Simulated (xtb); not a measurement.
xtb 6.7.1, GFN1-xTB: Mn(fmdH)2(dme) (C[O]1CC[O](C)->[Mn]<-123([NH]C=[NH]->2)[NH]C=[NH]->3), charge 0, multiplicity 6, 29 atoms. The geometry is a generated start, not checked to be a minimum at this level.

```json
{
  "run_flags": "--grad",
  "method": "GFN1-xTB",
  "--acc": "1 (default)",
  "--etemp (K)": "300 (default)",
  "basis_functions": "90",
  "valence_electrons": "79"
}
```

```xyz
29

Mn     0.9468     0.3686     0.1028
C      2.0089    -1.8989     0.9533
N      1.3028    -1.9169    -0.1496
N      1.9388    -0.8236     1.7046
H      2.6142    -2.7693     1.2635
H      1.4151    -2.7636    -0.6971
H      2.5144    -0.8547     2.5389
C      2.1504     2.6222    -0.3448
N      2.3645     1.5624    -1.0911
N      1.2235     2.5435     0.5759
H      2.7281     3.5513    -0.5059
H      3.0942     1.6735    -1.7865
H      1.1034     3.3827     1.1311
C     -1.4183    -0.2571     2.4118
O     -1.3130     0.2688     1.1057
C     -2.2722    -0.2618     0.2134
C     -2.0872     0.4720    -1.1162
O     -0.8032     0.2483    -1.6608
C     -0.7271    -0.8647    -2.5360
H     -0.6317     0.2186     2.9950
H     -1.2674    -1.3422     2.4181
H     -2.4020    -0.0235     2.8375
H     -3.2882    -0.0909     0.6006
H     -2.1129    -1.3434     0.0876
H     -2.1438     1.5494    -0.9243
H     -2.8690     0.1765    -1.8290
H     -0.9970    -1.7995    -2.0366
H      0.3108    -0.9197    -2.8591
H     -1.3829    -0.7080    -3.4029
```

Charge 0 and multiplicity 6 are set for this test and not shown to be the ground state. GFN-xTB has no spin term: --uhf 5 sets the occupations alone.

One run each on 1 thread. Values of broydamp tried: 0.02, 0.05, 0.1, 0.2, 0.4 (default), 0.6, 0.8, 1.

Task: Which value of broydamp needs the fewest SCC iterations, and what happens away from it?

Result: Fewest SCC iterations, within one of each other: 0.4 (default) with 25, 0.6 with 24. The count rises to 104 at 0.02. All converge to one solution.

```
broydamp       SCC iterations            end
-------------  --------------  -------------
0.02                      104  same solution
0.05                       40  same solution
0.1                        29  same solution
0.2                        30  same solution
0.4 (default)              25  same solution
0.6                        24  same solution
0.8                        34  same solution
1                          38  same solution
```
